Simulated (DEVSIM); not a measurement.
**Schottky contact on p-type In0.49Ga0.51P**

System: Schottky contact on p-type In0.49Ga0.51P, at 300 K.

```csv
layer (left to right),material,thickness (μm),Na (cm⁻³),τn (s),τp (s)
1,In0.49Ga0.51P,0.570,1.5e16,7.3e-9,7.3e-9
```

Left contact: Schottky, work function 5.01 eV, emission velocity 4.1e6 cm/s. Right contact: ohmic. Voltage is applied to the left contact. Recombination: SRH at mid-gap, radiative. Mobility is μmin + (μ − μmin)/(1 + (N/Nref)^α).

This is a model device: material constants are rounded textbook-type values typed into the input, and sizes, dopings and lifetimes were drawn at random. Values at 300 K.

| parameter | In0.49Ga0.51P |
|---|---|
| gap (eV) | 1.89 |
| affinity (eV) | 4 |
| permittivity | 11.8 |
| Nc (cm⁻³) | 9e17 |
| Nv (cm⁻³) | 1.3e19 |
| μn (cm²/Vs) | 1500 |
| μp (cm²/Vs) | 80 |
| μn,min | 400 |
| μp,min | 15 |
| Nref,n | 2e16 |
| Nref,p | 1.5e17 |
| αn | 0.7 |
| αp | 0.8 |
| B (cm³/s) | 1e-10 |

DEVSIM, 1D drift-diffusion, Boltzmann statistics, complete ionisation; no tunnelling, impact ionisation, image-force lowering or self-heating. Metal contacts follow the ideal Schottky-Mott rule: no Fermi-level pinning, no interface dipoles.

```json
{
  "potential_step_across_the_device_at_zero_bias": "0.705 V",
  "largest_field_in_the_device_at_zero_bias": "56000 V/cm",
  "Dark forward voltage at 1 A/cm²": "0.498 V",
  "Dark forward voltage at 100 A/cm²": "0.664 V"
}
```

Dark forward current:

```json
[
 {"V (V)": "-0.05", "J (A/cm²)": "-4.0e-8"},
 {"V (V)": "-0.15", "J (A/cm²)": "-2.1e-6"},
 {"V (V)": "-0.25", "J (A/cm²)": "-9.5e-5"},
 {"V (V)": "-0.35", "J (A/cm²)": "-0.0042"},
 {"V (V)": "-0.45", "J (A/cm²)": "-0.18"},
 {"V (V)": "-0.55", "J (A/cm²)": "-6.2"},
 {"V (V)": "-0.65", "J (A/cm²)": "-81"},
 {"V (V)": "-0.80", "J (A/cm²)": "-400"},
 {"V (V)": "-0.90", "J (A/cm²)": "-660"},
 {"V (V)": "-1.00", "J (A/cm²)": "-940"},
 {"V (V)": "-1.10", "J (A/cm²)": "-1200"},
 {"V (V)": "-1.20", "J (A/cm²)": "-1500"},
 {"V (V)": "-1.30", "J (A/cm²)": "-1800"},
 {"V (V)": "-1.40", "J (A/cm²)": "-2100"}
]
```

Small-signal capacitance in reverse bias (quasi-static):

```tsv
V (V)	C (nF/cm²)
0.2	37.8
0.5	32.6
1	27.3
1.5	24.0
2	21.7
3	19.0
4	18.4
5	18.3
6.5	18.3
8	18.3
10	18.3
```
